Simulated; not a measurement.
Bare W wire along [100], 9 atoms a period

Calculation: PBE (plane waves to 420 eV, PAW). Mesh 1×1×20. No spin polarisation, so a magnetic state wasn't tested. It repeats along c; a and b span vacuum. An idealised model, cut from the bulk lattice. It keeps the symmetry and period of its start, so it need not be a minimum against all distortions. Values not marked SOC lack spin–orbit coupling. Buckling under compression is shut out by symmetry and the short period.

| Item | Result |
|---|---|
| period along the axis (9 atoms) | 3.053 Å |
| largest distance between nuclei across the axis | 5.96 Å |
| energy over the bulk W | +1788 meV/atom |
| PBE gap | none (under 0.01 eV) |
| crossings of the Fermi level between Γ and the zone edge (49 points) | 9, each for both spins (ideal conductance 9 × 2e²/h) |
| work function (PBE) | 4.27 eV |
| axial stiffness dF/dε | 188 nN |

```yaml
crystal:
  lattice:
    - [17.50000, 0.00000, 0.00000]
    - [0.00000, 17.50000, 0.00000]
    - [0.00000, 0.00000, 3.05329]
  atoms:
    - { symbol: W, position: [0.32981, 0.50000, 0.00000] }
    - { symbol: W, position: [0.40924, 0.40924, 0.50000] }
    - { symbol: W, position: [0.40924, 0.59076, 0.50000] }
    - { symbol: W, position: [0.50000, 0.32981, 0.00000] }
    - { symbol: W, position: [0.50000, 0.50000, 0.00000] }
    - { symbol: W, position: [0.50000, 0.67019, 0.00000] }
    - { symbol: W, position: [0.59076, 0.40924, 0.50000] }
    - { symbol: W, position: [0.59076, 0.59076, 0.50000] }
    - { symbol: W, position: [0.67019, 0.50000, 0.00000] }
```
